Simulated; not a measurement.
Start of a relaxation of (Al,In)As alloy cell AlIn3As4 (zinc blende start), prepared with a machine-learned potential:

```xyz
16
Lattice="0.0000 6.0756 6.0756 6.0749 0.0014 6.0741 6.0749 6.0741 0.0014" Properties=species:S:1:pos:R:3 pbc="T T T"
In     0.0411     0.0000     0.0000
In     3.0345     3.0044    -0.0319
In     3.0345    -0.0319     3.0044
In     6.1161     3.0378     3.0378
Al    -0.0320     3.0378     3.0378
In     3.0345     6.1075     3.0711
In     3.0345     3.0711     6.1075
Al     6.0429     6.0756     6.0756
As     1.4422     1.6030     1.6030
As     4.5480     4.5560     1.5196
As     4.5480     1.5196     4.5559
As     7.5172     4.6407     4.6407
As     1.4422     4.4726     4.4726
As     4.7142     7.5937     4.5574
As     4.7142     4.5574     7.5937
As     7.5172     7.5104     7.5104
```

All values below come from PBE (plane waves to 420 eV, PAW). Spin–orbit coupling is left out. Its k-point mesh 4×4×4, Fermi–Dirac width 0.01 eV.

Held fixed: nothing of the cell; free forces relaxed under 0.03 eV/Å.

### Question
What does it relax into, and how much energy is released?

### Answer
The energy falls by 0.059 eV, and the end has space group Amm2, which the start had and the run cannot lower.

```xyz
16
Lattice="0.0000 6.0712 6.0712 6.0759 0.0055 6.0657 6.0759 6.0657 0.0055" Properties=species:S:1:pos:R:3 pbc="T T T"
In     0.0129     0.0000     0.0000
In     3.0373     3.0270    -0.0031
In     3.0373    -0.0031     3.0270
In     6.0888     3.0356     3.0356
Al    -0.0031     3.0356     3.0356
In     3.0373     6.0743     3.0442
In     3.0373     3.0442     6.0743
Al     6.0728     6.0712     6.0712
As     1.4511     1.5852     1.5852
As     4.5576     4.5506     1.5206
As     4.5576     1.5206     4.5506
As     7.5270     4.6208     4.6208
As     1.4511     4.4860     4.4860
As     4.6833     7.5862     4.5562
As     4.6833     4.5562     7.5862
As     7.5270     7.5216     7.5216
```
